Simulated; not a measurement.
Functionals compared on H on the 1x1 (101) surface of tetragonal ZrO2 (a metastable polymorph) (cut with top plane O), one in a 2x1 cell, started at the site 'bridge O-O (span 4.1 Å)', in the program (plane waves, PAW). The structure was relaxed with PBE; the other rows are single points on it, each with its references at the same level. Cutoff 420 eV (500 eV for r2SCAN). The points keep PBE's geometry, so the relaxation of a polaron and the settling of charge on one site are left out.

Host crystal: tetragonal ZrO2, with a band gap (PBE, scalar-relativistic without spin-orbit coupling).

Set-up: 37 atoms, 7.6 Å thick at the start under the adsorbate (thin: gaps and levels are the slab's own); mesh 3x3x1; 0.01 eV smearing; dipole correction on; 16 atoms held, the rest relaxed; no symmetry held; spin-polarised, ending with about 1.0 μB a cell; orders that need a larger cell were not tried, no spin-orbit, no U, no dispersion correction. At the end it is bonded to O. In PBE it is, or lies within 0.03 eV of, the lowest of the starts that converged. These notes are the PBE run's. r2SCAN: The program's check for a lower electronic state was not made. Adsorption energies are against ½ H2(g). A negative adsorption energy means that the adsorbate is more stable on the surface than in its reference.

```csv
functional,adsorption energy (eV),magnetic moment of the cell (μB),rough cost of the single point
PBE,0.94,1.00,–
RPBE,___,1.00,about 6 core-minutes (a rough figure)
r2SCAN,1.05,1.00,very roughly 10 core-minutes
```

Q: Fill in the missing entries.

A: 
- RPBE, adsorption energy (eV): 1.04

The program is an electronic-structure code.
